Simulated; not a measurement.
A structure of (AlN)1/(TiN)3 rock salt (110) superlattice on MgO (AlN held in this type, which need not be the stable form) off equilibrium:

```
CELL_PARAMETERS angstrom
      3.00776     0.00000     0.00000
      0.00000     4.25361     0.00000
      0.00000     0.00000     5.90724
ATOMIC_POSITIONS crystal
  Al 0.00000 0.00000 0.00000
  N  0.00000 0.50000 0.00000
  Ti 0.50000 0.50000 0.24542
  N  0.50000 0.00000 0.24542
  Ti 0.00000 0.00000 0.50000
  N  0.00000 0.50000 0.50000
  Ti 0.50000 0.50000 0.75458
  N  0.50000 0.00000 0.75458
```

Level of theory: PBE (plane waves to 420 eV, PAW). No spin–orbit coupling; the runs are not spin-polarised. Its k-point mesh 12×9×6, Fermi–Dirac width 0.05 eV.

Q: What forces act on the atoms (eV/Å, in the order given), and what is the pressure?

A: 
```
atom     Fx     Fy      Fz
----  -----  -----  ------
Al1   0.000  0.000   0.000
N2    0.000  0.000   0.000
Ti3   0.000  0.000   1.560
N4    0.000  0.000  -1.531
Ti5   0.000  0.000   0.000
N6    0.000  0.000   0.000
Ti7   0.000  0.000  -1.560
N8    0.000  0.000   1.531
```

Pressure: -1.94 GPa.
